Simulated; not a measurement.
Consider GaN in the wurtzite structure (space group P6_3mc, No. 186; a = 3.183 Å, c = 5.185 Å).

The other end (x = 1) is InN in the wurtzite structure (space group P6_3mc, No. 186): 15.47 Å³/atom, gap zero.

Method: PBEsol (plane waves to 420 eV, PAW, without spin-orbit coupling).

For the base:

| Quantity | Result |
|---|---|
| Volume per atom | 11.37 Å³ |

It is then changed as follows: a fraction x = 0.5 of the Ga sites is given to In, ordered in a cell of 12 atoms (starting symmetry Cm) and fully relaxed.

Tabulated Pauling electronegativity and covalent radius: Ga 1.81, 1.22 Å; In 1.78, 1.42 Å.

Starting cell:

```xyz
12
Lattice="-3.3635 0.0000 0.0000 1.6818 -2.9129 -5.4801 0.0000 -5.8258 5.4801" Properties=species:S:1:pos:R:3 pbc="T T T"
In     0.0000    -7.7678     0.0050
Ga    -1.6818    -4.8549     0.0050
Ga     0.0000    -1.9419     0.0050
In    -1.6818    -6.7968     2.7450
In     0.0000    -3.8839     2.7450
Ga     0.0000    -3.8839    -2.7351
N      0.0000    -1.9419    -2.0589
N     -1.6818    -4.8549     3.4212
N     -1.6818    -4.8549    -2.0589
N     -1.6818    -6.7968     0.6811
N      0.0000    -3.8839     0.6811
N     -1.6818    -0.9710     0.6811
```

Q: Predict the new volume per atom and mean first-shell distances.

A: The volume per atom goes up by 1.97 Å³ (11.37 Å³ → 13.34 Å³); the mean first-shell distances amounts to Ga–N 1.986 Å (shortest in the end compound 1.946 Å), In–N 2.128 Å (shortest in the end compound 2.156 Å).

These are small ordered cells, not random alloys; other orderings at the same x differ. Stability against distortions was not tested. The final runs are not spin-polarised. A zero or small gap of InN can be the functional's error rather than a property of the material.

The program is a code for electronic structure.
